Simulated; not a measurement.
**Step by step: energy of the reaction between neutral defects in GaAs (zinc blende, F-43m)**

Consider the energy of the reaction between neutral defects in GaAs (zinc blende, F-43m). Reaction: cell B + 1/2 H2 (gas) → cell A. Negative: the products are lower in energy.

A: a supercell of 64 sites of GaAs (zinc blende, F-43m) with an NH2 group in place of one As atom (N with 2 H at 1.03 Å, the two H equivalent by symmetry); the closest two of these centres are 1.0 Å apart, the farthest 1.6 Å; spin state with PBE: run without spin.

B: a supercell of 64 sites of GaAs (zinc blende, F-43m) with N on an As site (1 H at 1.04 Å and 3 Ga at 2.09 Å); H off the lattice sites (1 N at 1.04 Å); the closest two of these centres are 1.0 Å apart; an odd number of electrons; spin state with PBE: no moments.

Setting: static, neutral cells (PAW) whose structures rest at the PBE level. The program runs with its default PAW set. Other levels take these structures. The lattices are those relaxed with PBE, so at other levels the solids can be strained. Larger cells are relaxed from a start prepared with the learned potential CHGNet till forces fall under 0.03 eV/Å, which some starts already meet. A dispersion term (D3(BJ), or D4 for r2SCAN) was computed beside these levels and is taken off wherever the name lacks it. The PAW files were made for PBE and serve at the other functionals too. Space groups of crystals are read within 0.01 Å. Cell A has symmetry Cmm2 within 0.02 Å and got no random move, so less symmetric positions, which may lie lower, weren't tried. Cell B has symmetry R3m within 0.02 Å and got no random move, so less symmetric positions, which may lie lower, weren't tried.

Total energies of the cells in eV, at zero smearing width. They compare only within one column; the weights balance every element.

```tsv
cell	atoms	weight	r2SCAN
A: GaAs:(NH2)_As	66	+1	-272533.62962
B: GaAs:H_i + N_As	65	−1	-272517.84673
H2 (gas)	2	−1/2	-31.88989
```

r2SCAN: (-272533.62962) − (-272517.84673) − 1/2 × (-31.88989) = 0.162 eV. This holds for 64-site cells on a 2×2×2 k-mesh; larger cells weren't tried, so the value for isolated defects can differ.

What follows from the r2SCAN value: Per mole of the reaction as written, 0.162 eV × 96.485 = 15.6 kJ.
